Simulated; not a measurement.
BaTe, response to strain

Start from BaTe in the rock salt structure (space group Fm-3m, No. 225; a = 7.064 Å). Axes: x, y, z lie along the cube axes.

Strains are applied to the cell and any free atomic positions relax.

All numbers come from PBE/PAW, no SOC.

Notes on the quantities. energy relative to the base: free energy F.

| uniaxial strain ε_zz (%) | energy relative to the base (meV/atom) |
|---|---|
| 0 | 0.0 |
| 0.5 | 0.2 |
| 1 | 0.9 |
| 1.5 | 1.9 |
| 2 | ? |
| 2.5 | 5.1 |
| 3 | 7.2 |

Question: Fit ΔE = Aε² + Bε³ (ε in %) to the rows shown and predict the withheld row.

Answer: Least squares on the printed values gives A = 0.900 and B = -0.034 meV/atom (largest residual 0.0 meV/atom); this predicts 3.3 meV/atom, and the run gives 3.4 meV/atom, in agreement.

Whether these cells are dynamically stable was not tested.
